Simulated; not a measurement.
Adsorption energy and surface dipole of N on the 1x1 (0001) surface of W2C (cut with top plane 3 W), one in a 1x1 cell, started at the site 'bridge W-W (span 2.9 Å)', worked from the runs' numbers; total energies count from the potentials' own zero.

Host crystal: W2C, a metal or without a clear band gap (PBE).

Method: PBE (plane waves to 420 eV, PAW).

Slab: 18 atoms, 7.0 Å thick at the start under the adsorbate (thin: gaps and levels are the slab's own); k 6x6x1, smearing 0.1 eV, dipole-corrected; 8 atoms held, the rest relaxed; held to the start's symmetry, so lower structures may exist; no spin, no spin-orbit, no U, no dispersion correction. At the end it is bonded to 3 W. In PBE it is, or lies within 0.03 eV of, the lowest of the starts that converged.

```
quantity                                                             value
----------------------------------------------------------  --------------
slab with the adsorbate                                     -126250.208 eV
clean slab, same cell and mesh                              -125863.580 eV
reference, ½ N2(g)                                             -384.013 eV
area of the cell                                                  23.80 Å²
change of the step from the bottom to the top vacuum level        0.338 eV
```

Problem. What is the adsorption energy against this reference?

Solution. E(slab + adsorbate) − E(slab) − E(reference) = -2.61 eV, so in this state the adsorbate is more stable than in the reference, at a coverage of 4.20 a nm².

Problem. What dipole does adsorption add to the slab along the outward normal (Helmholtz relation, ε₀ = 0.005526 e/(V·Å))?

Solution. p = −ε₀·A·ΔV = -0.044 e·Å = -0.21 D; its negative end points to the vacuum, which raises the vacuum level.
